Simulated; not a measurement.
**Alloy series in Nb**

Take Nb in the bcc (W type) structure (space group Im-3m, No. 229; a = 3.310 Å) as the base.

The other end (x = 1) is Y in the bcc (W type) structure (space group Im-3m, No. 229): 33.00 Å³/atom, gap zero; this end may not be an ambient phase.

Y replaces a fraction x of Nb; each row is one arrangement (x, atoms in the cell, starting space group or random), fully relaxed.

Calculations: PBE (plane waves to 420 eV, PAW, spin-orbit coupling left out).

Candidates:
(a) x(Y) = 0.75, 4 atoms, Cmmm
(b) x(Y) = 0.667, 3 atoms, P-3m1
(c) x(Y) = 0.75, 4 atoms, P2/m
(d) x(Y) = 0.75, 4 atoms, Immm
(e) x(Y) = 0.5, 4 atoms, Cmme

Before the change:

```
Item                Value
---------------  --------
Volume per atom  18.13 Å³
```

**Question.** Order them by volume per atom, lowest first.

**Answer.** (e) x(Y) = 0.5, 4 atoms, Cmme (24.49 Å³), (b) x(Y) = 0.667, 3 atoms, P-3m1 (25.80 Å³), (d) x(Y) = 0.75, 4 atoms, Immm (27.40 Å³), (c) x(Y) = 0.75, 4 atoms, P2/m (27.65 Å³), (a) x(Y) = 0.75, 4 atoms, Cmmm (28.09 Å³)

These are small ordered cells, not random alloys; other orderings at the same x differ. All three cells at x = 0.75 left the bcc lattice as they relaxed and ended as distorted fcc-like arrangements: (a) in P4/mmm, (c) in Pmmm and (d) in I4/mmm. Their volumes are therefore not those of bcc alloys. Relaxations can't break the symmetry they start with, though they can raise it, and stability was not tested. No spin polarisation for Y3Nb, Y, Y2Nb and YNb.

The program is a code for electronic structure.
